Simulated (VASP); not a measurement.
**HfN: energy against volume**

HfN (rock salt, Fm-3m, 11.107 Å³/atom and stress up to 0.10 GPa in the relaxed cell, cube axes along x, y and z) under an equal strain ε along all three axes. LDA in VASP (plane waves, PAW), 600 eV, 18×18×18 Γ-centred mesh, Methfessel-Paxton smearing 0.10 eV; ions are relaxed, or left where forces stay under 0.02 eV/Å, within the symmetry of each cell.

Here V stands for volume and E for E less E0.

```
volume (Å³/atom)  E less E0 (meV/atom)  pressure (GPa)
----------------  --------------------  --------------
10.453                           41.44           21.19
10.614                           22.98           15.32
10.777                           10.09            9.82
10.941                            2.52            4.69
11.107                            0.00           -0.10
11.274                            2.29           -4.56
11.443                            9.16           -8.73
11.614                           20.38          -12.60
11.786                           35.73          -16.20
12.137                               ?               ?
```

Taking the third-order Birch-Murnaghan form, a cubic in V^(-2/3) for E over the 9 complete rows: With u = V^(-2/3) - 0.201, the rows have u = 0.008173, 0.006053, 0.003960, 0.001906, -0.000121, -0.002109, -0.004072, -0.006010, -0.007912. Least squares gives E = 0.018 + 177.03·u + 595563·u² + 348726·u³. Residuals (row less fit): 0.002, -0.008, 0.010, -0.001, -0.005, 0.000, 0.011, -0.010, 0.003; standard error 0.009 (degrees of freedom: 5). Its minimum lies at u = -0.000149, so V0 = (0.200851)^(-3/2) = 11.11. There d²E/du² = 1191000, so B0 = (4/9) × 11.11^(-7/3) × 1191000 × 0.160218 = 308 GPa (the last factor turns the table's units into GPa).

Q: Predict the withheld E at V = 12.137 from the fit, and compare with the calculation.

A: u = -0.011653, so E = 0.018 + 177.03 × (-0.011653) + 595563 × (-0.011653)² + 348726 × (-0.011653)³ = 78.276 meV/atom. The calculation gives 78.04 meV/atom, 0.236 meV/atom below the prediction (0.3 % of the range of E in the table). The row lies outside the fitted rows, so this is an extrapolation. The fit and the prediction use the volumes as rounded in the table, and that rounding alone can cause a miss of this size.

In a metal these values are sensitive to mesh and smearing; energies are taken to zero smearing, stresses follow the free energy. Other structures, which can take over under pressure, weren't tried. The same form fitted to the pressure column gives B0' = 4.3. For HfN: the electron count is odd and the run is not spin-polarised, which forces a metal. Rows are the converged runs of the series near zero and its far end; series whose fitted rows scatter by over a few per cent of the range, as at a crossing or softening among them, aren't shown in this form.
